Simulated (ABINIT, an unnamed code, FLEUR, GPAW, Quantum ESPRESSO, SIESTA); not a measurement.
Code comparison for MnO₂ (P4_2/mnm, 6 atoms in the cell)

Self-consistent single point, at a second geometry (lattice scaled by 0.98). First geometry:

```yaml
crystal:
  lattice:
    - [4.44442, 0.00000, 0.00000]
    - [0.00000, 4.44442, 0.00000]
    - [0.00000, 0.00000, 2.89575]
  atoms:
    - { symbol: Mn, position: [0.00000, 0.00000, 0.00000], spin: 4.0 }
    - { symbol: Mn, position: [0.50000, 0.50000, 0.50000], spin: 4.0 }
    - { symbol: O, position: [0.30492, 0.30492, 0.00000] }
    - { symbol: O, position: [0.69508, 0.69508, 0.00000] }
    - { symbol: O, position: [0.19508, 0.80492, 0.50000] }
    - { symbol: O, position: [0.80492, 0.19508, 0.50000] }
```
(The spins are starting values, not results.)

Shared settings, as the unnamed code writes them: kpoints.mp_grid.grid = 5 5 7; scf.occupations.method = gaussian; scf.occupations.width = 0.272 eV. Potentials and cutoffs stand in the table.

```tsv
code	model	ΔF from the first geometry (meV/atom)	pressure (GPa)	largest force (eV/Å)	size of the net moment (μB/atom)	cutoff
GPAW	PBE, GPAW PAW datasets PBE (gpaw-data 1.0.1)	35.1	–	0.231	0.98	950 eV
unnamed code	PBE, PAW files	22.2	13.42	0.155	0.98	default
SIESTA	GGA PBE, numerical atomic orbitals DZP, PseudoDojo PBE standard norm-conserving potentials (rewritten from UPF to PSML)	30.7	16.64	0.214	0.98	grid 350 Ry
Quantum ESPRESSO	PBE, SSSP 1.1.2 efficiency (PBE) pseudopotentials	23.2	14.30	0.162	0.98	55 Ry
ABINIT	PBE, norm-conserving pseudopotentials (PseudoDojo nc-sr-05 PBE standard)	20.8	14.07	0.135	0.99	48 Ha
FLEUR	PBE, all-electron FLAPW (FLEUR), scalar-relativistic valence	–	–	–	0.98	Kmax 4.7 1/bohr
```

A dash marks a value that a program does not give, or that is left out as unsure.

On the unnamed code's run: the magnetic order is the one reached from the typed start; others were not searched systematically. The program warned that, by what it read of turns of the moments, another magnetic order lies lower.

The spread over the programs that give each value: ΔF from the first geometry within 14.3 meV/atom; largest force within 0.096 eV/Å; size of the net moment within 0.01 μB/atom.

SIESTA uses small atom-centred bases, whose incompleteness enters pressures, forces and empty levels differently from a plane-wave cutoff. FLEUR treats all electrons, but the usual bases taken here (sphere radii, linearisation, local orbitals, empty states) were not tested for convergence, so the values are no reference for the others. The unnamed code's pressure is given at a fixed set of plane waves, as the other plane-wave codes print theirs; with its correction for the finite basis it is 14.34 GPa (the shift shows how far the cutoff is from converged). The pressure of GPAW is left out: its cutoff lies under the one at which its stress was checked. In the pressure, SIESTA (by 2.57) lies more than 1 GPa from the median of the plane-wave programs.

The starting cell comes from a database of computed structures (which also holds hypothetical and non-ambient phases and stackings), without a prior relaxation at this level. Its lattice was rescaled by a random factor within 2.5 % of one. For this run, on top of that: lattice scaled by 0.98.

Keys are those of the unnamed code.
